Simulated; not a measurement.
The parent structure is CsSnBr$_{3}$ in the cubic perovskite structure (space group Pm-3m, No. 221; a = 5.896 Å).

Levels (PAW, earlier PAW set): PBE (420 eV, no spin-orbit coupling); HSE06 (420 eV, no spin-orbit coupling); PBE+SOC (420 eV, noncollinear with spin-orbit coupling).

One geometry, relaxed with PBE, under each level:

```tsv
level	band gap	lowest conduction level above the VBM at special points	electron mass	hole mass	pressure
PBE	0.65 eV	R 0.65 eV; M 1.15 eV; X 1.59 eV; Γ 2.42 eV	–	0.069 mₑ (at R)	0.00 GPa
HSE06	1.10 eV	R 1.10 eV; M 1.62 eV; X 2.08 eV; Γ 2.97 eV	–	–	–
PBE+SOC	0.30 eV	R 0.30 eV; M 0.93 eV; X 1.54 eV; Γ 2.39 eV	0.076 mₑ (at R)	0.054 mₑ (at R)	-0.01 GPa
```

Single points use the geometry relaxed with PBE. The hybrid gap comes from the SCF mesh plus the semilocal run's edge points and a few special points and is an upper bound. The spin-orbit shifts are approximate. Masses are band curvatures over ±0.01 Å⁻¹ around the edge. No phonon test of stability was made. Many cubic perovskites are stable only at high temperature; tilts and polar distortions were not tested.
